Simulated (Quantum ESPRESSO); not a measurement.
**σyy against uniaxial strain in antifluorite Be2C (space group 225): C12 (Quantum ESPRESSO, LDA)**

```
Be2C
1.0
    0.00000     2.13531     2.13531
    2.10328     0.00000     2.13531
    2.10328     2.13531     0.00000
Be C
2 1
Cartesian
  1.05164   1.06766   1.06766
  3.15492   3.20296   3.20296
  0.00000   0.00000   0.00000
```

Computed with LDA (PZ), GBRV 1.5 ultrasoft (LDA) pseudopotentials (plane waves; Quantum ESPRESSO). Settings: ecutwfc = 52 Ry; ecutrho = 260 Ry; occupations = smearing; smearing = fd; degauss = 0.000734986 Ry; potentials = {Be: be_lda_v1.4.uspp.F.UPF, C: c_lda_v1.2.uspp.F.UPF}; K_POINTS = automatic 16 16 16 0 0 0; conv_thr = 1e-10 Ry; mixing_beta = 0.3. The cell above is the first row's. The rows stretch one cube axis (x) by the strain ε and hold the other two. Stress is positive in tension. In all rows fractional positions and the k mesh are held.

| ε (%) | σyy (GPa) |
|---|---|
| -1.5 | -0.334 |
| -1.0 | -0.197 |
| -0.5 | -0.073 |
| 0.0 | 0.038 |
| 0.5 | 0.138 |
| 1.0 | 0.225 |
| 1.5 | 0.301 |
| 2.0 | ? |

Taking a parabola for σyy over the 7 complete rows: Least squares gives σyy = 0.0384 + 0.21143·ε - 0.02438·ε². Residuals (row less fit): -0.0004, 0.0004, 0.0004, -0.0004, 0.0000, -0.0004, 0.0003; standard error 0.0005 (degrees of freedom: 4). The slope at ε = 0, 0.21143 GPa per cent, gives C12 ≈ 100 × 0.21143 = 21 GPa, for the static lattice.

### Question
What does the fit predict for σyy at ε = 2.0, and how far is the calculated value from it?

### Answer
σyy = 0.0384 + 0.21143 × 2.0 - 0.02438 × 2.0² = 0.3637 GPa. The calculation gives 0.366 GPa, 0.0023 GPa above the prediction (0.3 % of the range of σyy in the table). The row lies outside the fitted rows, so this is an extrapolation. From the scatter of the fitted rows alone, a prediction at this place has a standard error of 0.0009 GPa, so the miss is 2.5 times that.

Carrying the step between the two nearest rows on in a straight line would have given 0.377, off by 0.011; series whose last step already gives the withheld value aren't shown. The reference cell has the volume at which an earlier scan in this program and functional put its minimum by a fit. The runs keep the symmetry of the cell, so they don't test it for distortions. The unstrained cell stands at a pressure of -0.04 GPa, and the constants belong to that pressure. By symmetry this strain leaves no force on the atoms; the largest in the rows is 0.000 eV/Å. Cutoffs and mesh are single choices, not tested for convergence of this quantity. Series with a scatter that would blur these digits, or in which a gap closes, are not shown. Strain series were run only where this level's volume lies within 10 % of a first guess from the measured size.
